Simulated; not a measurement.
## Point defect H interstitial started on P in zinc-blende InP

Computed with PBE, PAW (plane waves to 420 eV). Cell: 64 sites, 2×2×2 repeats of a cell of 8 atoms; final energies on a 2×2×2 shifted mesh. Site at the start: bound to P, open side. Finite-size correction: monopole term and site-potential alignment. Dielectric constants: PBE linear response of the host. Host gap at this level: 0.44 eV. A cell of this size leaves errors of a few tenths of an eV. Levels are measured in PBE's own, too narrow, gap. Spin–orbit coupling is left out, which matters for these heavy elements. Each state is the lowest found from its start.

The name describes the start; the neighbours show where the atoms ended.

Charges with a result: +1, 0, −1. Others weren't obtained, and one of them could lie lower, also by skipping a charge.

```csv
charge,moment (μB),largest move off a lattice site (Å),neighbours of the last H atom of the defect at the end (Å),image correction with alignment (eV)
+1,not spin-polarised,0.40,"P 1.44, In 2.71, In 2.72, In 2.73, P 2.98, P 2.98, P 3.00",0.11
0†,1.0,0.51,"P 1.47, In 2.79, In 2.79, In 2.79, P 2.87, P 2.88, P 2.88",0.00
−1†,not spin-polarised,0.81,"P 1.48, P 2.76, P 2.76, P 2.76, In 2.91, In 2.91, In 2.91",0.05
```

† Not settled in this cell, so no level is given: charge 0: carriers not clearly localised, level within 0.1 eV of a band edge or past it; charge −1: carriers not clearly localised, level within 0.1 eV of a band edge or past it.

Not the lowest form: the same atoms on another site or from another start ended lower, by 0.25 eV at charge +1.
